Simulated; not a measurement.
Start of a relaxation of (BaO)3/(ScAs)3 rock salt (001) superlattice on BaO (ScAs held in this type, which need not be the stable form):

```yaml
crystal:
  lattice:
    - [3.94120, 0.00000, 0.00000]
    - [0.00000, 3.94120, 0.00000]
    - [0.00000, 0.00000, 16.41713]
  atoms:
    - { symbol: Ba, position: [0.00000, 0.00000, 0.00000] }
    - { symbol: O, position: [0.50000, 0.50000, 0.00000] }
    - { symbol: Ba, position: [0.50000, 0.50000, 0.16975] }
    - { symbol: O, position: [0.00000, 0.00000, 0.16975] }
    - { symbol: Ba, position: [0.00000, 0.00000, 0.33951] }
    - { symbol: O, position: [0.50000, 0.50000, 0.33951] }
    - { symbol: Sc, position: [0.50000, 0.50000, 0.50617] }
    - { symbol: As, position: [0.00000, 0.00000, 0.50617] }
    - { symbol: Sc, position: [0.00000, 0.00000, 0.66975] }
    - { symbol: As, position: [0.50000, 0.50000, 0.66975] }
    - { symbol: Sc, position: [0.50000, 0.50000, 0.83333] }
    - { symbol: As, position: [0.00000, 0.00000, 0.83333] }
```

The numbers are results of PBE (plane waves to 420 eV, PAW), not measurements. No spin–orbit coupling. Its k-point mesh 9×9×3, Fermi–Dirac width 0.05 eV.

Held fixed: cell quantities a, b, angles; free forces relaxed under 0.02 eV/Å.

Question: What does it relax into, and how much energy is released?

Answer: The energy falls by 0.990 eV, and the end has space group P4/mmm, which the start had and the run cannot lower.

```yaml
crystal:
  lattice:
    - [3.94120, 0.00000, 0.00000]
    - [0.00000, 3.94120, 0.00000]
    - [0.00000, 0.00000, 16.91995]
  atoms:
    - { symbol: Ba, position: [0.00000, 0.00000, 0.00245] }
    - { symbol: O, position: [0.50000, 0.50000, 0.97659] }
    - { symbol: Ba, position: [0.50000, 0.50000, 0.16975] }
    - { symbol: O, position: [0.00000, 0.00000, 0.16975] }
    - { symbol: Ba, position: [0.00000, 0.00000, 0.33705] }
    - { symbol: O, position: [0.50000, 0.50000, 0.36292] }
    - { symbol: Sc, position: [0.50000, 0.50000, 0.48928] }
    - { symbol: As, position: [0.00000, 0.00000, 0.51212] }
    - { symbol: Sc, position: [0.00000, 0.00000, 0.66975] }
    - { symbol: As, position: [0.50000, 0.50000, 0.66975] }
    - { symbol: Sc, position: [0.50000, 0.50000, 0.85023] }
    - { symbol: As, position: [0.00000, 0.00000, 0.82739] }
```
